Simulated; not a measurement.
L1₂ (Cu3Au-type) Pt3Co: properties by level of theory

Reference values: magnetic moment 1.64 μB (measured, temperature not stated, Co site; as tabulated in Paudyal et al. (2004), arXiv:cond-mat/0312215).

```csv
level (code),equilibrium lattice constant a (Å),bulk modulus B0 (GPa),formation enthalpy (eV/atom),magnetic moment of the Co site (μB)
LDA,(withheld),288,(withheld),1.80
B3LYP (VWN-RPA form),(withheld),(withheld),-0.361,(withheld)
PBE0,(withheld),(withheld),(withheld),2.49
```

Question: Fill in the missing entries.

Answer: 
- LDA, equilibrium lattice constant a (Å): 3.801
- LDA, formation enthalpy (eV/atom): -0.036
- B3LYP (VWN-RPA form), equilibrium lattice constant a (Å): 3.945
- B3LYP (VWN-RPA form), bulk modulus B0 (GPa): 180 (fit of energies; a fit of pressures gives 189)
- B3LYP (VWN-RPA form), magnetic moment (μB): 2.42
- PBE0, equilibrium lattice constant a (Å): 3.882
- PBE0, bulk modulus B0 (GPa): 219 (fit of energies; a fit of pressures gives 228)
- PBE0, formation enthalpy (eV/atom): -0.417

The program's density-functional and Hartree–Fock values are scalar-relativistic unless marked +SOC, with PAW data made under PBE.

Spin-polarised runs: LDA (parallel moments), B3LYP (VWN-RPA form) (parallel moments), PBE0 (parallel moments).

Formation enthalpies are relative to hcp Co (parallel moments) and fcc Pt, the latter run without spin polarisation. Hybrids can favour a magnetic state of Pt, against which their formation enthalpies would be less negative.

The computed numbers hold no vibrational or temperature effects.
